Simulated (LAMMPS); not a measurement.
Dislocation glide with the stress varied; first case: a periodic row of edge dislocations in Al (fcc), 141 Å apart on the (111) plane, under a shear stress of 50 MPa at 300 K (17460 atoms).

Method: classical MD, pair style eam/alloy, file NiAlH_jea.eam.alloy, run in LAMMPS.

| stress (MPa) | speed | drag |
|---|---|---|
| 50 | 75 ± 9 m/s | 0.00019 Pa s |
| 100 | 223 ± 8 m/s | 0.00013 Pa s |
| 200 | 517 ± 9 m/s | 0.00011 Pa s |

Caution: the potential EAM-type NiAlH_jea.eam.alloy is made for Ni, Ni3Al and hydrogen in them.

The ± values are statistical; the model's systematic error is not in them.
